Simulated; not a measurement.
Consider a (111) superlattice of 3 double layers of GaAs and 9 of InAs (both in the zinc blende type), in-plane lattice that of InP; the cell holds Ga3As12In9.

Levels used, each named beside its values: PBE (plane waves to 420 eV, PAW); r2SCAN (plane waves to 500 eV, PAW); HSE06 (plane waves to 420 eV, PAW). Geometries and values that name no level are of the first. No spin–orbit coupling; PBE gaps are too small against experiment. Its k-point mesh 9×9×1, Fermi–Dirac width 0.01 eV. HSE06 ran on meshes of its own (6×6×1); its edges and gaps are taken over the mesh and over extra points off it, mostly where PBE has its edges.

### Question
Predict its period and gap.

### Answer
- period: 42.65 Å
- in-plane lattice vector: 4.214 Å
- strain of bulk GaAs held on this lattice, in plane and along the normal: +3.73 %, then -1.45 %
- strain of bulk InAs held on this lattice, in plane and along the normal: -3.66 %, then +2.19 %
- PBE gap of the superlattice over the mesh and listed points off it: under 0.05 eV, a closing that PBE's small gaps can cause
- HSE06 gap of the superlattice over the mesh and listed points off it: 0.14 eV
- r2SCAN gap of the superlattice over the mesh and listed points off it: under 0.05 eV
